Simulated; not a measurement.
Levels about the gap of amorphous germanium selenide (Ge48Se96) (144 atoms in a cell of 4265 Å³, 4.31 g/cm³; zone centre alone, so wide bands show as single levels with stretches between that a denser mesh fills), at the geometry that PBE relaxed, where it gives 1.1 GPa on a denser mesh. The participation number counts the atoms over which a state spreads; weights are charges in smoothed Voronoi cells. The levels come from a single point, so bond lengths are those of that geometry. Method of the levels: PBE, scalar-relativistic without spin-orbit coupling, PAW (unnamed code default set, large-core Se). Sampling: the zone centre alone; Fermi-Dirac width 0.05 eV; no spin polarisation. At PBE the levels at the filled edge of the gap are localised (band-tail or defect states), and the lowest three empty levels are less spread out than the empty levels from 0.82 eV up.

Preparation: random packing, a CHGNet melt and quench, and a DFT relaxation. The hot cell started wider than the set density and was brought back towards it in steps. It is the lowest in DFT energy of 8 quenches. It is a model cell: composition and starting density were chosen by hand, and all elements were melted together. No dispersion term was used. Its density started from a set value of 4.31 and ended at 4.31 g/cm³. The simulated quench (nominally 36 K/ps over its main leg) is rapid and tends to freeze in more defects than a deposited or slowly cooled glass has. Values belong to this one cell and scatter from quench to quench. The volume was held where the preparation left it and the shape relaxed, at a PBE pressure of 1.1 GPa. Stress components on the final sampling reach 1.1 GPa.

```tsv
E - E(highest filled), eV	filling	participation number	largest on	weight Se	weight Ge
-0.36	filled	34.9	Se, 1 neighbours	0.80	0.20
-0.30	filled	28.9	Se, 1 neighbours	0.82	0.18
-0.28	filled	29.2	Se, 2 neighbours	0.85	0.15
-0.25	filled	12.1	Se, 2 neighbours	0.89	0.11
-0.20	filled	8.6	Se, 2 neighbours	0.84	0.16
-0.18	filled	16.4	Se, 2 neighbours	0.82	0.18
0.00	filled	16.8	Se, 2 neighbours	0.76	0.24
0.53	empty	25.8	Ge, 5 neighbours	0.72	0.28
0.56	empty	23.8	Se, 2 neighbours	0.74	0.26
0.67	empty	20.2	Ge, 4 neighbours	0.69	0.31
0.82	empty	55.8	Se, 2 neighbours	0.72	0.28
0.86	empty	65.0	Se, 2 neighbours	0.72	0.28
0.94	empty	67.8	Se, 3 neighbours	0.72	0.28
0.98	empty	47.3	Se, 2 neighbours	0.72	0.28
```

Most localised among these is the filled level at -0.20 eV, on a Se atom, which has 2 neighbours (Se 2.35 Å, Ge 2.53 Å).
